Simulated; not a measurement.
A self-consistent single point of HgI (I4/mmm, 4 atoms in the cell) with the unnamed code.

Method of the run: LDA (PW92) with spin-orbit coupling, default PAW files made with PBE (plane waves; the unnamed code).

```xyz
4
Lattice="-2.5352 2.5352 5.8858 2.5352 -2.5352 5.8858 2.5352 2.5352 -5.8858" Properties=species:S:1:pos:R:3 pbc="T T T"
Hg     0.0000     0.0000    10.4584
Hg     0.0000     0.0000     1.3132
I      0.0000     0.0000     7.7036
I      0.0000     0.0000     4.0681
```

Reference input (self-consistent single point, DFT, LDA (PW92), plane waves, default PAW files made with PBE): basis.ecutwfc = 420 eV; kpoints.mp_grid.grid = 5 5 5; hamiltonian.xc = lda; hamiltonian.pseudopotentials = {kind: paw} (the program's default PAW files); scf.occupations.method = fermi_dirac; scf.occupations.width = 0.02 eV. This run's input differs from it in these lines:

Unnamed-code input:
```diff
@@ -20,2 +20,5 @@
     kind: paw
+magnetization:
+  noncollinear: true
+  spin_orbit: true
 scf:
```

Output (repeated stretches shortened):

```
SCF iter   1: F=—  HF=-41842.750102 eV  |F-HF|=—  |Δ(HF+E_count)|=         —  Δρ=3.81e-2  dr2=4.98e0  dr2_m=0.00e0 (ungated)  ethr=3.10e-3  |M|=0.00e0 ∫|m|=0.00e0 μB  |m|>n=0.0e0 m-floor=0.0e0 τ_xc=0.0e0  β_m=0.30  ⟨swp⟩=8.2  Hψ=3955  notcnv=0  defer=60
all-band conjugate gradients solve this SCF's bands
preconditioner: auto → Resta (q_TF=auto, 2.422 Å⁻¹)
   [... lines left out ...]
SCF iter   7: F=—  HF=-41841.159369 eV  |F-HF|=—  |Δ(HF+E_count)|=   1.17e-6  Δρ=2.71e-5  dr2=1.34e-6  dr2_m=0.00e0 (ungated)  ethr=1.38e-8  |M|=0.00e0 ∫|m|=0.00e0 μB  |m|>n=0.0e0 m-floor=0.0e0 τ_xc=0.0e0  β_m=0.92  ⟨swp⟩=2.0  Hψ=1234  notcnv=0  defer=196
SCF iter   8: F=-41841.159369 eV  HF=-41841.159369 eV  |F-HF|=1.16e-8  |Δ(HF+E_count)|=   7.10e-8  Δρ=5.32e-6  dr2=6.81e-8  dr2_m=0.00e0 (ungated)  ethr=1.35e-10  |M|=0.00e0 ∫|m|=0.00e0 μB  |m|>n=0.0e0 m-floor=0.0e0 τ_xc=0.0e0  ⟨swp⟩=13.8  Hψ=5029  notcnv=0
SCF 1 converged in 8 iterations: F = -41841.159369 eV  dr2 = 6.81e-8
Magnetization: |M| = 0.0000 μB,  M = (+0.0000, +0.0000, +0.0000) μB
Absolute magnetization: 0.0000 μB (∫|m|)
  site 0: m = (+0.0000, +0.0000, +0.0000) μB, |m| = 0.0000 μB  (R = 1.08 Å)
  site 1: m = (+0.0000, +0.0000, +0.0000) μB, |m| = 0.0000 μB  (R = 1.08 Å)
  site 2: m = (+0.0000, +0.0000, +0.0000) μB, |m| = 0.0000 μB  (R = 1.14 Å)
  site 3: m = (+0.0000, +0.0000, +0.0000) μB, |m| = 0.0000 μB  (R = 1.14 Å)
Free energy (F): -41841.159369 eV
Internal energy: -41841.159369 eV  (E = F + TS)
E sigma→0 (E₀):  -41841.159369 eV
Fermi energy:    6.689468 eV
--- Forces (eV/Å), atoms counted from 1 ---
  atom   1  Hg    -0.00000000     0.00000000    -0.00503567
  atom   2  Hg     0.00000000    -0.00000000     0.00503567
  atom   3  I      0.00000000     0.00000000     0.21952375
  atom   4  I     -0.00000000    -0.00000000    -0.21952375
--- Stress (GPa, compression-positive) ---
       -2.184372      -0.000000      -0.000000
       -0.000000      -2.184372      -0.000000
       -0.000000       0.000000      -4.506615
  P = ⅓ Tr σ = -2.9585 GPa (-29.585 kbar)
  The stress holds the Pulay correction. Without it, at fixed plane waves, as pw.x and ABINIT print it: P = -2.9872 GPa
```

The run converged in 8 iterations. Against the reference run the pressure goes from -2.75 to -2.96 GPa, the largest force goes from 0.166 to 0.220 eV/Å and the gap on the mesh goes from 1.793 to 1.625 eV.

The starting cell comes from a database of computed structures (which also holds hypothetical and non-ambient phases and stackings), without a prior relaxation at this level. The unnamed code's pressure includes its estimate of the finite-basis (Pulay) stress.

Cost on one core of a shared machine: roughly 30 s.
